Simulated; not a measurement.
The complex Mo vacancy + Re on the Mo site in bcc Mo (the Mo site; Mo 2.74 Å away) and its isolated parts, neutral cells.

Computed with PBE, PAW (plane waves to 420 eV). Cell and caveats: 54-site cell; 4×4×4 shifted k-points; no spin–orbit coupling; finite-size errors of tenths of an eV; the relaxation kept the symmetry of the starting site.

| defect | charge | E_f, elements as references (eV) |
|---|---|---|
| Mo vacancy | 0 | 2.96 |
| Re on the Mo site | 0 | 0.01 |

### Question
Is the complex bound, and by how much?

### Answer
The complex has E_f = 2.93 eV: 2.96 + 0.01 − (2.93) = 0.04 eV, within the error of this cell, so no clear binding.
